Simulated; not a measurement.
Output of an unnamed-code run (abridged):

```
WARN dft: RAYON_NUM_THREADS=1 ignored (pool sized by the plan → 1); use --threads N
basis.fft_grid_basis auto: the FFT boxes are laid along the combinations [[1, 0, -1], [0, 1, -1], [0, 0, 1]] of the cell's own vectors, 2.503, 2.503 and 4.358 …
Pseudopotentials: kind: paw
Pseudopotential: Fe, paw, valence charge 16
Pseudopotential: Ni, paw, valence charge 18
Crystal: 2 atoms, lattice volume = 22.310 Å³
Basis set: ecut = 420 eV, 445 PW (Γ), FFT grids on a1−a3, a2−a3, a3, exchange–correlation on 36×36×60 points (8 copies of the dense FFT grid, shifted against one another)
Bands: 24, of which v1, the nominal top of the filled ones, is band 17 counted from 1 (16 counted from 0)
Symmetry: 6 space group operations
Space group: R3m (ITA 160), of the structure as read, at distance tolerance 2.8e-5 Å
Magnetic group: BNS 160.65 (UNI 1295), of the structure as read, at distance tolerance 2.8e-5 Å
k-points: 85 of 729 (time reversal used)
PAW frozen core: Fe, regenerated for the run's functional, and the local potential with it
PAW frozen core: Ni, regenerated for the run's functional, and the local potential with it
Initial density: superposition of atomic densities (chi_scale 0.1, normalization cell)
Starting moments: Σ|m| = 6 μB on 2 of 2 sites
Initial wavefunctions: pseudopotential atomic-orbital guess
Eigensolver: davidson
Functional: x = pbesol(κ = 0.804, μ = 0.12345679012345678), c = pbesol(β = 0.046)
SCF iter   1: F=—  HF=-10253.947193 eV  |F-HF|=—  |Δ(HF+E_count)|=         —  Δρ=2.10e-1 (↑2.10e-1 ↓9.59e-2)  dr2=2.63e0  dr2_m=4.49e0  M=3.180 μB ∫|m|=3.294 μB  β_m=0.30  ethr=3.10e-3  ⟨swp⟩=4.9  Hψ=14879  notcnv=0
Mixer restart at iter 1: flushing history
all-band conjugate gradients solve this SCF's bands
preconditioner: auto → none
SCF iter   2: F=—  HF=-10252.668860 eV  |F-HF|=—  |Δ(HF+E_count)|=    1.28e0  Δρ=9.97e-2 (↑9.97e-2 ↓9.16e-2)  dr2=2.22e-1  dr2_m=1.80e0  M=3.292 μB ∫|m|=3.433 μB  β_m=0.45  ethr=3.10e-3  ⟨swp⟩=2.6  Hψ=7724  notcnv=0  defer=85
SCF iter   3: F=—  HF=-10253.777946 eV  |F-HF|=—  |Δ(HF+E_count)|=    1.11e0  Δρ=7.25e-2 (↑7.25e-2 ↓5.63e-2)  dr2=2.17e0  dr2_m=2.57e-1  M=3.264 μB ∫|m|=3.452 μB  β_m=0.39  ethr=6.54e-4  ⟨swp⟩=3.2  Hψ=9306  notcnv=0  defer=85
SCF iter   4: F=—  HF=-10253.664974 eV  |F-HF|=—  |Δ(HF+E_count)|=   1.13e-1  Δρ=6.97e-2 (↑4.02e-2 ↓6.97e-2)  dr2=1.38e0  dr2_m=3.15e-1  M=3.057 μB ∫|m|=3.239 μB  β_m=0.32  ethr=6.54e-4  ⟨swp⟩=3.1  Hψ=10147  notcnv=0  defer=91
SCF iter   5: F=—  HF=-10253.747610 eV  |F-HF|=—  |Δ(HF+E_count)|=   8.26e-2  Δρ=2.78e-2 (↑4.26e-3 ↓2.78e-2)  dr2=1.60e-1  dr2_m=3.50e-2  M=3.105 μB ∫|m|=3.310 μB  β_m=0.56  ethr=6.54e-4  ⟨swp⟩=2.6  Hψ=6985  notcnv=0  defer=97
SCF iter   6: F=—  HF=-10253.802921 eV  |F-HF|=—  |Δ(HF+E_count)|=   5.53e-2  Δρ=9.01e-3 (↑1.98e-3 ↓9.01e-3)  dr2=1.80e-2  dr2_m=4.04e-3  M=3.097 μB ∫|m|=3.309 μB  β_m=0.59  ethr=4.72e-4  ⟨swp⟩=2.1  Hψ=5982  notcnv=0  defer=106
SCF iter   7: F=—  HF=-10253.804168 eV  |F-HF|=—  |Δ(HF+E_count)|=   1.25e-3  Δρ=1.44e-3 (↑1.44e-3 ↓8.43e-4)  dr2=9.24e-4  dr2_m=3.94e-5  M=3.092 μB ∫|m|=3.305 μB  β_m=0.51  ethr=5.29e-5  ⟨swp⟩=2.1  Hψ=6710  notcnv=0  defer=106
SCF iter   8: F=—  HF=-10253.804018 eV  |F-HF|=—  |Δ(HF+E_count)|=   1.50e-4  Δρ=6.85e-4 (↑6.85e-4 ↓3.32e-4)  dr2=8.67e-5  dr2_m=1.59e-5  M=3.094 μB ∫|m|=3.306 μB  β_m=0.75  ethr=2.72e-6  ⟨swp⟩=2.0  Hψ=5429  notcnv=0  defer=106
SCF iter   9: F=—  HF=-10253.804187 eV  |F-HF|=—  |Δ(HF+E_count)|=   1.69e-4  Δρ=2.82e-4 (↑1.88e-4 ↓2.82e-4)  dr2=1.34e-5  dr2_m=1.04e-5  M=3.095 μB ∫|m|=3.307 μB  β_m=0.71  ethr=2.55e-7  ⟨swp⟩=2.4  Hψ=6938  notcnv=0  defer=106
SCF iter  10: F=—  HF=-10253.804186 eV  |F-HF|=—  |Δ(HF+E_count)|=   2.00e-7  Δρ=9.56e-5 (↑6.14e-5 ↓9.56e-5)  dr2=2.80e-6  dr2_m=8.63e-8  M=3.095 μB ∫|m|=3.306 μB  β_m=0.67  ethr=3.94e-8  ⟨swp⟩=2.2  Hψ=5418  notcnv=0  defer=106
SCF iter  11: F=—  HF=-10253.804186 eV  |F-HF|=—  |Δ(HF+E_count)|=   2.99e-7  Δρ=3.63e-5 (↑3.63e-5 ↓1.51e-5)  dr2=2.41e-7  dr2_m=5.62e-8  M=3.095 μB ∫|m|=3.306 μB  β_m=0.62  ethr=8.23e-9  ⟨swp⟩=2.0  Hψ=5512  notcnv=0  defer=106
SCF iter  12: F=—  HF=-10253.804186 eV  |F-HF|=—  |Δ(HF+E_count)|=   8.94e-8  Δρ=2.04e-5 (↑7.71e-6 ↓2.04e-5)  dr2=1.16e-7  dr2_m=1.03e-8  M=3.095 μB ∫|m|=3.306 μB  β_m=0.54  ethr=7.08e-10  ⟨swp⟩=2.2  Hψ=6010  notcnv=0  defer=106
SCF iter  13: F=—  HF=-10253.804186 eV  |F-HF|=—  |Δ(HF+E_count)|=   2.36e-8  Δρ=6.45e-6 (↑2.99e-6 ↓6.45e-6)  dr2=1.06e-8  dr2_m=1.75e-9  M=3.095 μB ∫|m|=3.306 μB  β_m=0.49  ethr=3.42e-10  ⟨swp⟩=2.0  Hψ=5372  notcnv=0  defer=106
SCF iter  14: F=-10253.804186 eV  HF=-10253.804186 eV  |F-HF|=3.35e-8  |Δ(HF+E_count)|=  4.46e-10  Δρ=9.62e-6 (↑3.46e-6 ↓9.62e-6)  dr2=3.62e-8  dr2_m=2.39e-9  M=3.095 μB ∫|m|=3.306 μB  ethr=3.13e-11  ⟨swp⟩=4.4  Hψ=13314  notcnv=0
SCF 1 converged in 14 iterations: F = -10253.804186 eV  dr2 = 3.62e-8
SCF converged after 14 iterations
Magnetization: 3.0953 μB (18.5476 up, 15.4524 down)
Absolute magnetization: 3.3073 μB (∫|ρ↑−ρ↓|, with the PAW one-centre terms)
Spin contamination: 0.0564 ħ² per cell (⟨S²⟩ above its minimum at these occupations)
Per-site moments (μB) at R_I (Å): [(2.437446550594208, 1.019703031696315), (0.7187723265938893, 1.019703031696315)]
Free energy (F): -10253.804186 eV
Harris-Foulkes:  -10253.804186 eV  (|F-HF|=3.35e-8)
Internal energy: -10253.743470 eV  (E = F + TS)
E sigma→0 (E₀):  -10253.773828 eV
Entropy (-TS):   -0.060716 eV (-30.358 meV/atom)
Fermi energy:    18.252364 eV
--- Per-component energies (eV) ---
  E_band       = -500.028693
  E_kinetic    = 632.570091
  E_local      = -5548.332819  (includes V_loc(G=0)·N_el)
  E_nonlocal   = 856.342103
  E_hartree    = 2320.001338
  E_xc         = -201.463531
  E_vxc        = -260.581830  (∫ρ·V_xc dr)
  E_paw        = -2929.505262  (= ΣΔE_a)
  E_vpaw       = -820.036357  (= ΣTr[D̂ρ^β])
  E_aug_tail   = 0.001084  (compensation charges beyond the density's cutoff)
  E_ewald      = -5383.732965
  E_core_change = 0.376491  (= ΣΔE_core)
  E_smearing   = -0.060716  (= −TS)
  E_closure    = 0.000000  (closes the sum)
  Σ components = -10253.804186   (vs F -10253.804186, Δ=0.00e0)
--- Forces (eV/Å), atoms counted from 1 ---
  atom   1  Fe     0.00000000    -0.00000002    -0.39457868
  atom   2  Ni    -0.00000000     0.00000002     0.39456155
  max |Σ_I F_I| component: 1.71e-5 eV/Å
--- Stress (GPa, compression-positive) ---
       -7.576627       0.000000      -0.000000
        0.000000      -7.576627       0.000000
       -0.000000       0.000000      -6.301070
  P = ⅓ Tr σ = -7.1514 GPa (-71.514 kbar)
  The stress holds the Pulay correction. Without it, at fixed plane waves, as pw.x and ABINIT print it: P = -7.2309 GPa
--- Band table (eV; the first three rows and the last of 170) ---
  k-point 0 ↑: bands = ["-85.2090", "-69.7393", "-45.7504", "-45.6374", "-45.6374", "-36.0088", "-35.6700", "-35.6700", "9.2350", "13.1455", "15.6691", "15.6808", "15.6808", "15.7667", "15.7667", "16.8573", "16.8573", "17.6882", "17.6882", [...]
  k-point 1 ↑: bands = ["-85.2065", "-69.7330", "-45.7478", "-45.6557", "-45.6419", "-36.0037", "-35.7103", "-35.6796", "9.6754", "13.4245", "15.4460", "15.6028", "15.8005", "15.8433", "15.9098", "16.3851", "16.7328", "16.8990", "17.6246", [...]
  k-point 2 ↑: bands = ["-85.2004", "-69.7169", "-45.7414", "-45.7019", "-45.6533", "-35.9906", "-35.8117", "-35.7039", "10.9086", "14.0717", "14.8874", "15.2365", "15.6245", "16.0001", "16.1160", "16.3518", "16.5988", "17.0921", "17.4826", [...]
  k-point 84 ↓: bands = ["-84.2761", "-66.9175", "-44.8358", "-44.7531", "-44.7386", "-33.1562", "-32.9975", "-32.9632", "11.6864", "12.3048", "15.9999", "16.4299", "16.8726", "16.9382", "17.5565", "18.0166", "18.1728", "18.4826", "19.7557", [...]
```

The structure:

```
CELL_PARAMETERS angstrom
      1.25164     0.72264     4.11099
     -1.25164     0.72264     4.11099
      0.00000    -1.44527     4.11099
ATOMIC_POSITIONS crystal
  Fe 0.00405 0.00405 0.00405
  Ni 0.50000 0.50000 0.50000
```
Moments meant for the start (each program seeds them in its own way; μB, in the order of the atoms Fe Ni): 4.0 2.0.

### Question
What input produced this log?

### Answer
Other spellings and defaults could give the same log, and not every line can be read from it. The input that was run (DFT, PBEsol, plane waves, default PAW files made with PBE):

Unnamed-code input:
```yaml
crystal:
  lattice:
    - [1.251640, 0.722635, 4.110989]
    - [-1.251640, 0.722635, 4.110989]
    - [0.000000, -1.445269, 4.110989]
  atoms:
    - { symbol: Fe, position: [0.004054, 0.004054, 0.004054], spin: 4.0 }
    - { symbol: Ni, position: [0.500000, 0.500000, 0.500000], spin: 2.0 }
basis:
  ecutwfc: 420.0
kpoints:
  mp_grid:
    grid: [9, 9, 9]
hamiltonian:
  xc: pbesol
  pseudopotentials:
    kind: paw
magnetization:
  spin_polarized: true
scf:
  occupations:
    method: fermi_dirac
    width: 0.1
output:
  forces: true
  eigenvalues: true
  stress: true
```

The starting cell comes from a database of computed structures (which also holds hypothetical and non-ambient phases and stackings), without a prior relaxation at this level. Its lattice was rescaled by up to half a per cent. One atom was moved a little off its site on purpose. The magnetic order is the one reached from the typed start; others were not searched systematically. With a pressure of about -7 GPa the cell is away from its equilibrium volume at this level. The unnamed code's pressure includes its estimate of the finite-basis (Pulay) stress.

The unnamed code is a quantum-chemistry and plane-wave program.
